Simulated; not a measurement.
Consider the following.

End structure of a constructed model of the (111) surface of fcc Ag, a layer of Mn in place of the third plane (bottom of the slab: a bare face, its two planes held):

```yaml
crystal:
  lattice:
    - [2.93338, 0.00000, 0.00000]
    - [-1.46669, 2.54038, 0.00000]
    - [0.00000, 0.00000, 28.00000]
  atoms:
    - { symbol: Ag, position: [0.33333, 0.66667, 0.28744] }
    - { symbol: Ag, position: [0.66667, 0.33333, 0.37298] }
    - { symbol: Ag, position: [0.00000, 0.00000, 0.45875] }
    - { symbol: Mn, position: [0.33333, 0.66667, 0.53893] }
    - { symbol: Ag, position: [0.66667, 0.33333, 0.61871] }
    - { symbol: Ag, position: [0.00000, 0.00000, 0.70466] }
```

Model: 6-atom slab, 11.9 Å thick at the start with caps and adatoms (thin: gaps and levels are the slab's own), 15x15x1 mesh, Fermi-Dirac 0.1 eV, dipole correction, 2 atoms held, the rest relaxed; symmetry of the start imposed; spin-polarised, ending with about 3.9 μB a cell; orders that need a larger cell were not tried, no spin-orbit, no U. In PBE it is, or lies within 0.01 eV a 1x1 cell of, the lowest of the 2 structures of its composition computed so far; larger cells were not tried.

Problem. Give the work function of the top face at the level PBE.

Solution. 4.41 eV
